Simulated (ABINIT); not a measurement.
## σyy against uniaxial strain in rock-salt MgS (space group 225): C12 (ABINIT, PBE)

```yaml
crystal:
  lattice:
    - [0.00000, 2.61557, 2.61557]
    - [2.57634, 0.00000, 2.61557]
    - [2.57634, 2.61557, 0.00000]
  atoms:
    - { symbol: Mg, position: [0.00000, 0.00000, 0.00000] }
    - { symbol: S, position: [0.50000, 0.50000, 0.50000] }
```

Method of the run: PBE, norm-conserving pseudopotentials (PseudoDojo nc-sr-05 PBE standard) (plane waves; ABINIT 10.0.3). Settings: pseudos = [Mg.upf, S.upf]; ecut = 55 Ha; occopt = 3; tsmear = 0.01 eV; ngkpt = 12 12 12; nshiftk = 1; shiftk = 0 0 0; potentials = PseudoDojo nc-sr-05 PBE standard; nband = 13; kptopt = 1; nstep = 100; toldfe = 1e-09 Ha. The cell above is the first row's. The rows stretch one cube axis (x) by the strain ε and hold the other two. Stress is positive in tension. In all rows fractional positions and the k mesh are held.

| ε (%) | σyy (GPa) |
|---|---|
| -1.5 | ? |
| -1.0 | -0.419 |
| -0.5 | -0.206 |
| 0.0 | 0.003 |
| 0.5 | 0.208 |
| 1.0 | 0.408 |
| 1.5 | 0.604 |
| 2.0 | 0.795 |

The 7 complete rows are fitted with a parabola, σyy against ε. Least squares gives σyy = 0.0032 + 0.41360·ε - 0.00881·ε². Residuals (row less fit): 0.0002, -0.0002, -0.0002, 0.0002, 0.0000, 0.0002, -0.0002; standard error 0.0002 (degrees of freedom: 4). The slope at ε = 0, 0.41360 GPa per cent, gives C12 ≈ 100 × 0.41360 = 41 GPa, for the static lattice.

Task: What does the fit predict for σyy at ε = -1.5, and how far is the calculated value from it?

Result: σyy = 0.0032 + 0.41360 × (-1.5) - 0.00881 × (-1.5)² = -0.6370 GPa. The calculation gives -0.638 GPa, 0.0010 GPa below the prediction (0.1 % of the range of σyy in the table). The row lies outside the fitted rows, so this is an extrapolation.

Carrying the step between the two nearest rows on in a straight line would have given -0.632, off by 0.006; series whose last step already gives the withheld value aren't shown. The reference cell has the volume at which an earlier scan in this program and functional put its minimum by a fit. The runs keep the symmetry of the cell, so they don't test it for distortions. The unstrained cell stands at a pressure of 0.00 GPa, and the constants belong to that pressure. By symmetry this strain leaves no force on the atoms; the largest in the rows is 0.000 eV/Å. Cutoffs and mesh are single choices, not tested for convergence of this quantity. Series with a scatter that would blur these digits, or in which a gap closes, are not shown. Strain series were run only where this level's volume lies within 10 % of a first guess from the measured size.
